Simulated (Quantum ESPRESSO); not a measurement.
**How a calculation on Pb2Au (Ibam, 6 atoms in the cell) responds to its settings**

```
CELL_PARAMETERS angstrom
      3.71066     3.71587     2.85764
     -3.71066     3.71587     2.85764
     -3.71066    -3.71587     2.85764
ATOMIC_POSITIONS crystal
  Pb 0.84044 0.31922 0.84034
  Pb 0.15956 0.68078 0.15966
  Pb 0.34044 0.99990 0.65966
  Pb 0.65956 0.00010 0.34034
  Au 0.75000 0.50000 0.25000
  Au 0.25000 0.50000 0.75000
```

Base run A: PBEsol, GBRV 1.5 ultrasoft (PBESOL) pseudopotentials (Quantum ESPRESSO), self-consistent single point.

Its settings: ecutwfc = 40 Ry; ecutrho = 320 Ry; occupations = smearing; smearing = marzari-vanderbilt; degauss = 0.0147 Ry; potentials = {Pb: pb_pbesol_v1.uspp.F.UPF, Au: au_pbesol_v1.uspp.F.UPF}; K_POINTS = automatic 4 4 4 1 1 1; conv_thr = 1e-10 Ry; mixing_beta = 0.5.

The starting cell comes from a database of computed structures (which also holds hypothetical and non-ambient phases and stackings), without a prior relaxation at this level.

ΔF is the free energy per atom less that of run A. 

Run A gave: pressure (GPa) -2.19; largest force (eV/Å) 0.054; TS (meV/atom) 3.6.

Runs:
- B: smearing, degauss = gaussian, 0.0147 Ry
- C: smearing, degauss = gaussian, 0.02205 Ry
- D: smearing, degauss = fermi-dirac, 0.0036749 Ry
- E: smearing, degauss = fermi-dirac, 0.0147 Ry

### Question
What does run D change against A?

### Answer
The free energy goes down by 1.3 meV/atom, the pressure moves little (-2.19 to -2.20 GPa) and the largest force goes from 0.054 to 0.040 eV/Å.

### Question
What does run E change against A?

### Answer
The free energy falls by 34.7 meV/atom, the pressure stays near -2.12 GPa while the zz stress (positive for compression) goes from -1.28 to -1.73 GPa and the largest force goes from 0.054 to 0.013 eV/Å.

### Question
What does run C change against A?

### Answer
The free energy drops by 13.1 meV/atom, the pressure hardly changes (-2.19 to -2.18 GPa) and the largest force goes from 0.054 to 0.002 eV/Å.

```json
[
 {"run": "A", "ΔF (meV/atom)": "0.00", "pressure (GPa)": "-2.19", "largest force (eV/Å)": "0.054", "TS (meV/atom)": "3.6"},
 {"run": "B", "ΔF (meV/atom)": "-5.5", "pressure (GPa)": "-2.20", "largest force (eV/Å)": "0.022", "TS (meV/atom)": "13.2"},
 {"run": "C", "ΔF (meV/atom)": "-13.1", "pressure (GPa)": "-2.18", "largest force (eV/Å)": "0.002", "TS (meV/atom)": "25.5"},
 {"run": "D", "ΔF (meV/atom)": "-1.32", "pressure (GPa)": "-2.20", "largest force (eV/Å)": "0.040", "TS (meV/atom)": "6.1"},
 {"run": "E", "ΔF (meV/atom)": "-34.7", "pressure (GPa)": "-2.12", "largest force (eV/Å)": "0.013", "TS (meV/atom)": "63.3"}
]
```
